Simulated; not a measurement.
All numbers come from Kohn–Sham DFT with the PBEsol functional, run with PAW and 420 eV plane waves, scalar-relativistic without spin-orbit coupling.

The cells are strained versions of boron in the α-gallium structure, a hypothetical dense metal here and not boron's ordinary icosahedral form. The atoms were relaxed in each fixed cell on a 13×13×10 k-mesh. One of the cells below gave these results:

- Pressure = 7.8 GPa
- Band gap = zero

Cell A:

```yaml
crystal:
  lattice:
    - [1.44937, -2.62902, 0.00000]
    - [1.44937, 2.62902, 0.00000]
    - [0.00000, 0.00000, 3.21938]
  atoms:
    - { symbol: B, position: [0.34363, 0.65637, 0.58973] }
    - { symbol: B, position: [0.65637, 0.34363, 0.41027] }
    - { symbol: B, position: [0.84363, 0.15637, 0.91027] }
    - { symbol: B, position: [0.15637, 0.84363, 0.08973] }
```

Cell B:

```yaml
crystal:
  lattice:
    - [1.48228, -2.65317, 0.00000]
    - [1.48228, 2.65317, 0.00000]
    - [0.00000, 0.00000, 3.24895]
  atoms:
    - { symbol: B, position: [0.34369, 0.65631, 0.59029] }
    - { symbol: B, position: [0.65631, 0.34369, 0.40971] }
    - { symbol: B, position: [0.84369, 0.15631, 0.90971] }
    - { symbol: B, position: [0.15631, 0.84369, 0.09029] }
```

Cell C:

```yaml
crystal:
  lattice:
    - [1.47773, -2.69546, -0.06086]
    - [1.48887, 2.70161, 0.00016]
    - [-0.06742, 0.03736, 3.25642]
  atoms:
    - { symbol: B, position: [0.34445, 0.65503, 0.58995] }
    - { symbol: B, position: [0.65555, 0.34497, 0.41005] }
    - { symbol: B, position: [0.84412, 0.15643, 0.91009] }
    - { symbol: B, position: [0.15588, 0.84357, 0.08991] }
```

Q: Which cell is it?

A: Cell A (boron, space group Cmce, No. 64). The others: cell B has pressure -3.5 GPa and band gap zero; cell C has pressure -7.9 GPa and band gap zero.

For a metal this mesh is rough: anisotropic stresses are uncertain by several tenths of a GPa, and small strain energies follow. Relaxations can't break the symmetry they start with, and stability was not tested.
